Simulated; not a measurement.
# One system, several functionals: AlN (wurtzite), pyramidal I {10-11} plane, cut in the gap of 0.51 Å between Al and N layers, slip along 1/3<11-20>

Plane waves (420 eV; r2SCAN 500 eV), PAW. Every level runs on PBE's geometry and lattice, references too; where a level's own lattice differs, its energies carry a bias. One fault in a tilted cell, atoms relaxed along the normal alone, height held. The relaxation kept the symmetry of its start, so a lower minimum of less symmetry isn't excluded. Γ-centred 9×5×2 mesh, Fermi-Dirac smearing of 0.05 eV. No spin-orbit coupling.

```
level   highest fault energy of the shifts 1/6, 1/3, 1/2 and 2/3 (J/m²)  pressure of the bulk reference at PBE's lattice (GPa)  cost of a single point against PBEsol's (rough)
------  ---------------------------------------------------------------  -----------------------------------------------------  -----------------------------------------------
LDA                                                                6.36                                                   -8.1                                              1.0
PBEsol                                                             6.32                                                   -3.4                                                1
PBE                                                                6.39                                                    0.0                                      like PBEsol
r2SCAN                                                             6.83                                                   -4.6                                                3
```
